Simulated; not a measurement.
## HfO2: alloy series

Base system: HfO2 in the fluorite structure (space group Fm-3m, No. 225; a = 5.059 Å).

The other end (x = 1) is ZrO2 in the fluorite structure (space group Fm-3m, No. 225): 10.98 Å³/atom, gap 3.89 eV; this end may not be an ambient phase.

Zr replaces a fraction x of Hf; each row is one arrangement (x, atoms in the cell, starting space group or random), fully relaxed.

Method: r2SCAN/PAW, without spin-orbit coupling, earlier PAW set.

Notes on the quantities. gap character: in this cell's own zone, which can be folded; bowing parameter b of this ordering: Eg = [1−x] Eg[0] + x Eg[1] − b x [1−x].

| variant | volume per atom | gap character | bowing parameter b of this ordering |
|---|---|---|---|
| base | 10.79 Å³ | – | – |
| x(Zr) = 0.25, 12 atoms, C2/m | 10.84 Å³ | indirect, L₂ → Γ | 0.5 eV |
| x(Zr) = 0.333, 9 atoms, P-3m1 | 10.85 Å³ | indirect, M → Γ | 0.5 eV |
| x(Zr) = 0.333, 9 atoms, Immm | 10.85 Å³ | direct at X | 0.5 eV |
| x(Zr) = 0.5, 12 atoms, I4_1/amd | 10.89 Å³ | direct at Γ | 0.3 eV |
| x(Zr) = 0.75, 12 atoms, Pmmm | 10.93 Å³ | indirect, X → Γ | 0.6 eV |
| x(Zr) = 0.75, 12 atoms, P4/mmm | 10.93 Å³ | indirect, M → Γ | 0.7 eV |
| x(Zr) = 0.75, 12 atoms, I4/mmm | 10.93 Å³ | indirect, M → Γ | 0.4 eV |

Each cell is one ordered arrangement of few atoms, which overstates ordering effects compared with a random alloy. With Hf present, leaving out spin-orbit coupling can change the band edges. Stability against distortions was not tested. This is not the structure that HfO2 has at room temperature and ambient pressure. This is not the structure that ZrO2 has at room temperature and ambient pressure. k-point labels follow each cell's own Brillouin zone.
